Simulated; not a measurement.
```xyz
32
Lattice="-0.0005 -6.7076 -6.4012 0.0001 6.7080 -6.4016 7.7450 0.0001 6.4016" Properties=species:S:1:pos:R:3 pbc="T T T"
Ge     1.9056    -1.0899    -5.9723
Si     7.7374     2.2386     0.4003
Si     7.7761    -4.4497     0.4242
Si     5.8095    -1.1272     0.3448
Si     3.8424     2.2650    -5.9876
Si     3.8788     2.1791     0.4130
Si     1.9326    -1.1159     0.4047
Si     5.8402    -1.1334    -5.9715
Si     3.8614    -2.2256    -0.4075
Si     1.9325     1.1133    -0.3931
Si     1.9282     1.1646    -6.8170
Si     0.0079     4.4668    -6.7855
Si     5.8174     1.1089    -0.4175
Ge     5.8113     1.1287    -6.8006
Ge     3.8955    -2.2687    -6.8137
Si    -0.0189    -2.2521    -6.8295
Si     3.8729    -2.2346    -2.7958
Si     1.9267     1.1216    -2.7795
Si     1.9426     1.1161    -9.1996
Si     0.0235    -2.2552    -2.7655
Si     5.8099     1.1251    -2.8072
Si     5.8098     1.1522     3.5772
Si     3.8458     4.4510    -2.8324
Si     0.0016    -2.2377    -9.2106
Si     1.9335    -1.1136    -3.5482
Si     7.7508     2.2413     2.7871
Si     7.7570     2.2362    -3.5939
Ge     5.8161    -1.1215     2.7709
Si     3.8587     2.2228    -3.6058
Si     3.8670    -4.4659    -3.6066
Si     1.9292    -1.1151   -10.0091
Si     5.8102    -1.1171    -3.5905
```

The mixing enthalpy is taken against the end members in the hexagonal diamond (lonsdaleite) type (which need not be the stable form of Si and Ge), relaxed in the same cell and mesh.

Levels used, each named beside its values: PBE (plane waves to 420 eV, PAW); PBE with spin-orbit coupling (plane waves to 420 eV, PAW); HSE06 (plane waves to 420 eV, PAW). Geometries and values that name no level are of the first. Values not marked SOC have no spin–orbit coupling; PBE gaps are too small against experiment. Its k-point mesh 3×3×3, Fermi–Dirac width 0.01 eV. HSE06 ran on meshes of its own (2×2×2); its edges and gaps are taken over the mesh and over extra points off it, mostly where PBE has its edges.

Question: Give the composition and order of this alloy cell, and its volume, bond lengths, mixing enthalpy and gap.

Answer: A 32-atom cell of (Si,Ge) started in the hexagonal diamond (lonsdaleite) structure, site fractions Si 0.875, Ge 0.125, short-range order 0.00 in the first shell of the mixed sites (0 is random, a negative value favours unlike neighbours), space group P1 at the end.
| Quantity | Result |
|---|---|
| volume per atom | 20.78 Å³ |
| Si–Si bonds | 2.370 Å on average, from 2.353 to 2.390 (49) |
| Ge–Si bonds | 2.414 Å on average, from 2.404 to 2.426 (14) |
| Ge–Ge bonds | 2.461 Å on average, from 2.461 to 2.461 (1) |
| mixing enthalpy per site of the mixed sublattice | 6 meV |
| departure of the mean lattice parameter from Vegard's line | under 0.15 %, inside the noise of the relaxations |
| PBE gap over the mesh and listed points off it | 0.39 eV |
| HSE06 gap (2×2×2 mesh) | 0.93 eV |
| PBE+SOC gap over the mesh and listed points off it | 0.37 eV |
